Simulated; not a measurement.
Worked example: relaxation of cell and atoms of CaZrN2 (R-3m, 4 atoms in the cell).

Level of theory: LDA (PW92), default PAW files made with PBE (plane waves).

The change in words: atoms on their sites; basis.ecutwfc: 420 eV → 210 eV; relax: default → cell and atoms. Reference geometry:
```
CELL_PARAMETERS angstrom
      1.64881     0.95194     5.57866
     -1.64881     0.95194     5.57866
      0.00000    -1.90388     5.57866
ATOMIC_POSITIONS crystal
  Ca 0.00299 0.00299 0.00299
  Zr 0.50000 0.50000 0.50000
  N  0.23812 0.23812 0.23812
  N  0.76188 0.76188 0.76188
```

Reference input (self-consistent single point, DFT, LDA (PW92), plane waves, default PAW files made with PBE): basis.ecutwfc = 420 eV; kpoints.mp_grid.grid = 9 9 9; hamiltonian.xc = lda; hamiltonian.pseudopotentials = {kind: paw} (the program's default PAW files); scf.occupations.method = fermi_dirac; scf.occupations.width = 0.02 eV. This run's input differs from it in these lines:

Input:
```diff
@@ -6,3 +6,3 @@
   atoms:
-    - { symbol: Ca, position: [0.002988, 0.002988, 0.002988] }
+    - { symbol: Ca, position: [0.000000, 0.000000, 0.000000] }
     - { symbol: Zr, position: [0.500000, 0.500000, 0.500000] }
@@ -11,3 +11,3 @@
 basis:
-  ecutwfc: 420.0 eV
+  ecutwfc: 210.0 eV
 kpoints:
@@ -19,2 +19,4 @@
   occupations: { method: fermi_dirac, width: 0.02 eV }
+relax:
+  cell: {}
 output:
```

The program printed (abridged):

```
   [... SCF lines of the steps left out ...]
relax step   1: F+E_penalty+E_count = -6597.12394893 eV  Δ(F+E_penalty+E_count) = +0.000e0 eV  max|allowed force component| = 9.490e-1 eV/Å  Δτ_max = 0.0000 Å  P = -9.527 GPa  Ω = 52.536 Å³  (7 SCF iters, dr2 threshold 1.00e-7 eV, accepted)
relax step   2: F+E_penalty+E_count = -6598.75539394 eV  Δ(F+E_penalty+E_count) = -1.631e0 eV  max|allowed force component| = 9.037e-1 eV/Å  Δτ_max = 0.0571 Å  P = +22.708 GPa  Ω = 49.095 Å³  energy of the carried Pulay correction = +1.758e0 eV  (6 [...]
   [... lines left out ...]
relax step  18: F+E_penalty+E_count = -6597.25784005 eV  Δ(F+E_penalty+E_count) = -7.622e-3 eV  max|allowed force component| = 2.551e-4 eV/Å  Δτ_max = 0.0003 Å  P = -0.004 GPa  Ω = 50.214 Å³  energy of the carried Pulay correction = +7.610e-3 eV  (6 [...]
relax step  19: F+E_penalty+E_count = -6597.24987635 eV  Δ(F+E_penalty+E_count) = +7.964e-3 eV  max|allowed force component| = 8.177e-4 eV/Å  Δτ_max = 0.0000 Å  P = -0.012 GPa  Ω = 50.214 Å³  stress off target by 4.65e-2 GPa  SCF on the basis [...]
basis re-selected at this cell: Δ(F+E_penalty+E_count) = +7.964e-3 eV, ΔP = -0.008 GPa vs the last step
the relaxation is at rest under the 12 symmetry operations that the run kept from its start: a minimum is not shown …
Free energy (F): -6597.249876 eV
Internal energy: -6597.249876 eV  (E = F + TS)
E sigma→0 (E₀):  -6597.249876 eV
Entropy (-TS):   -0.000000 eV (-0.000 meV/atom)
Fermi energy:    12.870184 eV
--- Forces (eV/Å), atoms counted from 1 ---
  atom   1  Ca    -0.00000000    -0.00000000    -0.00000000
   [... lines left out ...]
  cell:  # Å, volume = 50.2143 Å³
   [... lines left out ...]
  atoms:
    - { symbol: Ca, position: [-5.830761083952715e-20, -5.830761083952746e-20, -5.830759039340538e-20] }
    - { symbol: Zr, position: [0.49999999999999983, 0.49999999999999983, 0.4999999999999999] }
    - { symbol: N, position: [0.2365930564595641, 0.2365930564595641, 0.23659305645956413] }
    - { symbol: N, position: [0.7634069435404358, 0.7634069435404358, 0.7634069435404359] }
```

The run converged.  The full log also holds: “iter 5 did not close the SCF: its close was put off for the readings that it lacked (scf_convergence_deferred on its scf_iter line)”. The full log also holds: “iter 4 did not close the SCF: its close was put off for the readings that it lacked (scf_convergence_deferred on its scf_iter line)”.

Summary of the result:
* **Free energy E − TS (on the zero of these files)**: -6597.2499 eV
* **Gap on the k-point mesh**: 0.37 eV
* **Pressure**: -0.01 GPa
* **Final cell**: a = b = c = 5.8295 Å, α = β = γ = 32.28°
* **Final volume per atom**: 12.55 Å³
* **Relaxation steps**: 19

The starting cell comes from a database of computed structures (which also holds hypothetical and non-ambient phases and stackings), without a prior relaxation at this level. Its lattice was rescaled by up to half a per cent. The relaxation keeps the symmetry of its start, so its end need not be a minimum. The program's pressure includes its estimate of the finite-basis (Pulay) stress. Without the estimate this run gives -81.68 GPa. The cutoff lies below the one recommended for these files.

Cost on one core of a shared machine: roughly 30 s.
